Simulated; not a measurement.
Consider this model of amorphous Si24O47H2.

```yaml
crystal:
  lattice:
    - [10.45996, 0.00000, 0.00000]
    - [0.00000, 10.45996, 0.00000]
    - [0.00000, 0.00000, 10.45996]
  atoms:
    - { symbol: Si, position: [0.50472, 0.45101, 0.41167] }
    - { symbol: Si, position: [0.06929, 0.81108, 0.84789] }
    - { symbol: Si, position: [0.04955, 0.46301, 0.10818] }
    - { symbol: Si, position: [0.64497, 0.71773, 0.98412] }
    - { symbol: Si, position: [0.74101, 0.25341, 0.43278] }
    - { symbol: Si, position: [0.67248, 0.69989, 0.43038] }
    - { symbol: Si, position: [0.32722, 0.39016, 0.16580] }
    - { symbol: Si, position: [0.87499, 0.22108, 0.16077] }
    - { symbol: Si, position: [0.36623, 0.30976, 0.63370] }
    - { symbol: Si, position: [0.68484, 0.97343, 0.51525] }
    - { symbol: Si, position: [0.19477, 0.11762, 0.52270] }
    - { symbol: Si, position: [0.46066, 0.49107, 0.01246] }
    - { symbol: Si, position: [0.59159, 0.62947, 0.70607] }
    - { symbol: Si, position: [0.86795, 0.70115, 0.19733] }
    - { symbol: Si, position: [0.01408, 0.94925, 0.12353] }
    - { symbol: Si, position: [0.30685, 0.64580, 0.79556] }
    - { symbol: Si, position: [0.66766, 0.26721, 0.94147] }
    - { symbol: Si, position: [0.46170, 0.92620, 0.19117] }
    - { symbol: Si, position: [0.51946, 0.99880, 0.92799] }
    - { symbol: Si, position: [0.43708, 0.04041, 0.65439] }
    - { symbol: Si, position: [0.95230, 0.02401, 0.65842] }
    - { symbol: Si, position: [0.86957, 0.29763, 0.71147] }
    - { symbol: Si, position: [0.04910, 0.52946, 0.80924] }
    - { symbol: Si, position: [0.25268, 0.10682, 0.23777] }
    - { symbol: O, position: [0.35934, 0.56902, 0.92002] }
    - { symbol: O, position: [0.22409, 0.25333, 0.59404] }
    - { symbol: O, position: [0.66852, 0.85701, 0.41081] }
    - { symbol: O, position: [0.95362, 0.83378, 0.21389] }
    - { symbol: O, position: [0.77213, 0.72527, 0.07485] }
    - { symbol: O, position: [0.19193, 0.15366, 0.37200] }
    - { symbol: O, position: [0.42353, 0.99880, 0.80484] }
    - { symbol: O, position: [0.56012, 0.95887, 0.60693] }
    - { symbol: O, position: [0.35330, 0.34872, 0.78360] }
    - { symbol: O, position: [0.06842, 0.47474, 0.95344] }
    - { symbol: O, position: [0.40954, 0.42029, 0.53230] }
    - { symbol: O, position: [0.59854, 0.86497, 0.95165] }
    - { symbol: O, position: [0.96065, 0.57881, 0.16383] }
    - { symbol: O, position: [0.43362, 0.01107, 0.05713] }
    - { symbol: O, position: [0.75220, 0.31433, 0.81593] }
    - { symbol: O, position: [0.01895, 0.91312, 0.74294] }
    - { symbol: O, position: [0.61366, 0.12342, 0.91363] }
    - { symbol: O, position: [0.67797, 0.11103, 0.44336] }
    - { symbol: O, position: [0.81842, 0.96962, 0.59810] }
    - { symbol: O, position: [0.75425, 0.26037, 0.07015] }
    - { symbol: O, position: [0.43629, 0.67504, 0.70835] }
    - { symbol: O, position: [0.56050, 0.37909, 0.96016] }
    - { symbol: O, position: [0.41447, 0.41761, 0.29077] }
    - { symbol: O, position: [0.29284, 0.23528, 0.15599] }
    - { symbol: O, position: [0.19060, 0.46881, 0.17502] }
    - { symbol: O, position: [0.05233, 0.06040, 0.54562] }
    - { symbol: O, position: [0.99109, 0.67528, 0.82327] }
    - { symbol: O, position: [0.83760, 0.24334, 0.31061] }
    - { symbol: O, position: [0.67810, 0.69026, 0.58839] }
    - { symbol: O, position: [0.03881, 0.87867, 0.98528] }
    - { symbol: O, position: [0.63078, 0.35919, 0.40659] }
    - { symbol: O, position: [0.47045, 0.19228, 0.63390] }
    - { symbol: O, position: [0.22395, 0.77583, 0.83257] }
    - { symbol: O, position: [0.96366, 0.42347, 0.73015] }
    - { symbol: O, position: [0.15193, 0.00903, 0.16717] }
    - { symbol: O, position: [0.59515, 0.47547, 0.68774] }
    - { symbol: O, position: [0.66756, 0.66235, 0.83915] }
    - { symbol: O, position: [0.81811, 0.29484, 0.56370] }
    - { symbol: O, position: [0.55245, 0.60144, 0.39838] }
    - { symbol: O, position: [0.19145, 0.54828, 0.73908] }
    - { symbol: O, position: [0.91509, 0.07260, 0.12606] }
    - { symbol: O, position: [0.37465, 0.01878, 0.28466] }
    - { symbol: O, position: [0.55093, 0.61493, 0.05865] }
    - { symbol: O, position: [0.99113, 0.32062, 0.13259] }
    - { symbol: O, position: [0.30320, 0.01431, 0.57536] }
    - { symbol: O, position: [0.93171, 0.15669, 0.74199] }
    - { symbol: O, position: [0.79142, 0.66370, 0.33132] }
    - { symbol: H, position: [0.27743, 0.40026, 0.79868] }
    - { symbol: H, position: [0.65226, 0.42728, 0.74408] }
```

Methods: PBE, scalar-relativistic without spin-orbit coupling; r2SCAN, scalar-relativistic without spin-orbit coupling; PBE0, scalar-relativistic without spin-orbit coupling. Neutral PBE cell, which sets geometry, pressure and energy: sampling: a 2×2×2 Γ-centred mesh; Fermi-Dirac width 0.02 eV; no spin polarisation. The usual formal charges leave 4 electrons over, so the level spacing at the Fermi energy parts defect or band states and needn't be the band gap. Exact exchange is cut at the faces of this 10 Å cell, which leaves hybrid gaps a finite-size error.

The cell was made by melting and quenching with the CHGNet potential and then relaxed with DFT. O atoms were pushed apart under 1.9 Å during the dynamics, to hinder bonds among them. The hot cell started wider than the set density and was brought back towards it in steps. It is the lowest in DFT energy of 2 quenches. It is a model cell: composition and starting density were chosen by hand, and all elements were melted together. No dispersion term was used. Its density started from a set value of 2.07 and ended at 2.07 g/cm³. The quench (nominally 200 K/ps over its main leg) was far faster than any real one, so the model tends to hold more defects than a real film. Values belong to this one cell and scatter from quench to quench. The volume was held where the preparation left it.

**Question.** Give the pressure, the energy against reference phases and the spacing of the highest filled and lowest empty levels.

**Answer.** 
| Item | Value |
|---|---|
| Pressure on a 2×2×2 Γ-centred mesh | -2.40 GPa |
| Largest force and stress component on that mesh (the relaxation ran on the zone centre alone) | 0.02 eV/Å and 4.0 GPa |
| Energy relative to alpha cristobalite + H2 gas + silicon (lowest mix at this level among the phases computed, not always the ambient ones) | 0.127 eV/atom |
| Level spacing at the Fermi energy on a 2×2×2 Γ-centred mesh (PBE) | 3.76 eV |
| Level spacing at the Fermi energy at the zone centre (PBE) | 3.78 eV |
| Level spacing at the Fermi energy at the zone centre (r2SCAN) | 4.04 eV |
| Level spacing at the Fermi energy at the zone centre (PBE0) | 5.76 eV |
| Distance between the nearest levels spread over more than a fifth of the atoms or a third of the atoms of their main element (six at least) (PBE, zone centre) | 4.73 eV |

**Question.** At PBE and the zone centre, how localised are the states just below and above the Fermi level (participation number: the atoms over which a state spreads)?

**Answer.** The highest filled state is spread over 2.5 atoms' worth, largest on Si18, with weights by element (charge in smoothed Voronoi cells) Si 0.64, O 0.36, H 0.00. The lowest empty state is spread over 2.2 atoms' worth, largest on Si18, with weights by element (charge in smoothed Voronoi cells) Si 0.68, O 0.32, H 0.00.

At PBE the levels at both edges of the gap are localised (band-tail or defect states), and the nearest spread-out levels lie 4.7 eV apart at the zone centre.

Neighbours within Si-Si 2.60 Å, Si-O 1.90 Å, Si-H 1.70 Å, O-O 1.58 Å, O-H 1.16 Å, H-H 0.90 Å count as bonded. Two cations that share two anions don't count as bonded, nor two that share one unless they lie closer than Si-Si 2.38 Å.

Added carriers, by PBE, scalar-relativistic without spin-orbit coupling on the zone centre alone. Charged cells keep the cell fixed and stand in a uniform background, with no image correction, at a width of 0.01 eV; where the count is odd the moment is locked at 1 μB, unless the neutral cell bore moments. Each starts from the undistorted neutral geometry alone. PBE's self-interaction favours spread-out carriers, so it can miss traps that a hybrid finds.

**Question.** What happens at PBE when the cell takes an extra electron and the atoms relax?

**Answer.** Relaxation lowers the charged cell by 0.09 eV. The largest moves are O38 0.12 Å, Si18 0.11 Å, O66 0.08 Å, Si19 0.07 Å. The level that holds the added charge spreads over 6.0 atoms' worth, most on Si18 (weight 0.40): a localised (trapped) carrier, which neighbours of that atom can share. No bond crosses its cut-off with a change of over 0.15 Å. Made neutral again at that geometry, the cell lies +0.17 eV from the neutral start.

**Question.** What happens at PBE when the cell takes a hole and the atoms relax?

**Answer.** Relaxation lowers the charged cell by 0.73 eV. The largest moves are O38 1.30 Å, O66 1.25 Å, O30 1.11 Å, O36 0.85 Å. The level that was emptied spreads over 2.9 atoms' worth, most on Si18 (weight 0.57): a localised (trapped) carrier, which neighbours of that atom can share. Bonds formed: Si18-O36. Made neutral again at that geometry, the cell lies +1.69 eV from the neutral start.

A PBE run started with 1 μB on atoms that lack a bond or may hold spare charge lost its moments; other starts weren't tried.
